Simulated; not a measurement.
# A computed series for PbSe: response to strain

Take PbSe in the rock salt structure (space group Fm-3m, No. 225; a = 6.102 Å) as the base. Axes: x, y, z lie along the cube axes.

Strains are applied to the cell and any free atomic positions relax.

The values are results of PBEsol/PAW, no spin-orbit coupling, not measurements.

Notes on the quantities. energy relative to the base: free energy F.

| uniaxial strain ε_zz (%) | energy relative to the base (meV/atom) |
|---|---|
| 0 | 0.0 |
| 0.5 | 0.3 |
| 1 | 1.2 |
| 1.5 | ? |
| 2 | 4.5 |
| 2.5 | 6.9 |
| 3 | 9.7 |

Fit ΔE = Aε² + Bε³ (ε in %) to the rows shown and predict the withheld row.

Least squares on the printed values gives A = 1.23 and B = -0.051 meV/atom (largest residual 0.0 meV/atom); this predicts 2.6 meV/atom, and the run gives 2.6 meV/atom, in agreement.

No phonon test of stability was made.
